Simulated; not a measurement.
The parent structure is WO3 (space group P4/nmm, No. 129; a = 5.3429 Å, c = 4.0153 Å). Axes: x, y, z lie along a, b, c of the conventional cell.

Method: PBE, PAW, 420 eV (no spin-orbit coupling).

Before the change:

```
Property     Value
--------  --------
Pressure  0.00 GPa
Band gap   0.62 eV
```

The change: uniaxial strain ε_zz = +1.31 %, all other strain components held at zero, atoms relaxed at fixed cell.

**Question.** How does this affect the energy relative to the base, largest internal atomic displacement, pressure and band gap?

**Answer.** The energy goes up by 0.9 meV/atom; the largest internal atomic displacement comes out as 0.016 Å; the pressure (mean of the normal stresses, compression positive) goes from zero to -1.12 GPa; the band gap hardly moves (0.62 eV against 0.61 eV).

With W present, leaving out spin-orbit coupling can change the band edges. Whether these cells are dynamically stable was not tested.
